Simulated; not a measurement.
Consider a 32-atom cell of (Mg,Zn)O started in the rock salt structure, site fractions Mg 0.625, Zn 0.375, short-range order -0.07 in the first shell of the mixed sites (0 is random, a negative value favours unlike neighbours), space group C2 at the end. Its start:

```
CELL_PARAMETERS angstrom
     -4.28082     4.28098     4.28098
      4.28082    -4.28073     4.28073
      4.28082     4.28073    -4.28073
ATOMIC_POSITIONS crystal
  Mg 0.99983 0.25012 0.74976
  Zn 0.00128 0.50047 0.49930
  Mg 0.00017 0.75024 0.24988
  Mg 0.24987 0.99983 0.75008
  Zn 0.99872 0.00070 0.99953
  Mg 0.25010 0.24976 0.49994
  Mg 0.25030 0.50020 0.25000
  Mg 0.50000 0.75000 0.75000
  Zn 0.25102 0.75027 0.00142
  Mg 0.50000 0.00001 0.49999
  Zn 0.50000 0.24971 0.25029
  Zn 0.74898 0.49858 0.74973
  Zn 0.50000 0.49995 0.00005
  Mg 0.75013 0.74992 0.50017
  Mg 0.74990 0.00006 0.25024
  Mg 0.74970 0.25000 0.99980
  O  0.50304 0.75323 0.25644
  O  0.50331 0.00010 0.99701
  O  0.49696 0.24356 0.74677
  O  0.75316 0.50316 0.24975
  O  0.49669 0.50299 0.49990
  O  0.74987 0.75330 0.00334
  O  0.74661 0.00012 0.74686
  O  0.00000 0.25004 0.24996
  O  0.74983 0.24341 0.49985
  O  0.00000 0.49675 0.00325
  O  0.00000 0.75328 0.74672
  O  0.25017 0.00015 0.25659
  O  0.00000 0.00005 0.49995
  O  0.24684 0.25025 0.99684
  O  0.25013 0.49666 0.74670
  O  0.25339 0.75314 0.49989
```

The mixing enthalpy is taken against the end members in the rock salt type (which need not be the stable form of ZnO), relaxed in the same cell and mesh.

The numbers are results of PBE (plane waves to 420 eV, PAW), not measurements. Spin–orbit coupling is left out; PBE gaps are too small against experiment. Its k-point mesh 3×3×3, Fermi–Dirac width 0.01 eV.

Question: Predict the alloy's volume, bond lengths, mixing enthalpy and gap.

Answer: 
| Item | Result |
|---|---|
| volume per atom | 9.82 Å³ |
| Mg–O bonds | 2.132 Å on average, from 2.115 to 2.145 (60) |
| O–Zn bonds | 2.158 Å on average, from 2.137 to 2.176 (36) |
| mixing enthalpy per site of the mixed sublattice | -9 meV |
| departure of the mean lattice parameter from Vegard's line | under 0.15 %, inside the noise of the relaxations |
| PBE gap over the mesh and listed points off it | 2.17 eV |
